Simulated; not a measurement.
## LaI3 (Cmcm, No. 63; cell taken from a computed entry)

Method: HSE06 (plane waves, PAW).

Run with plane-wave cutoff 460 eV, 6×6×2 k mesh (along the axes of the cell as run), Fermi–Dirac smearing 0.01 eV, scalar-relativistic PAW data made under PBE.

Cell (relaxed with PBEsol):

```
LaI3
1.0
    2.18848    -7.09161     0.00000
    2.18848     7.09161     0.00000
    0.00000     0.00000     9.90705
La I
2 6
Direct
  0.25810   0.74190   0.25000
  0.74190   0.25810   0.75000
  0.64672   0.35328   0.43565
  0.35328   0.64672   0.56435
  0.35328   0.64672   0.93565
  0.64672   0.35328   0.06435
  0.08130   0.91870   0.75000
  0.91870   0.08130   0.25000
```

```
Item                                                               Value
-------------------------------------------  ---------------------------
band gap                                     2.65 eV (on the SCF k mesh)
smallest direct gap on the k points sampled                      2.86 eV
direct gap at Γ                                                  3.04 eV
```

Note: cell and atoms aren't relaxed at this level (largest force component 0.11 eV/Å, pressure 1.7 GPa).

Spin–orbit coupling is not included; with these elements it can move the gap by several tenths of an eV or more.

The computed numbers hold no vibrational or temperature effects.

The program is an electronic-structure code.
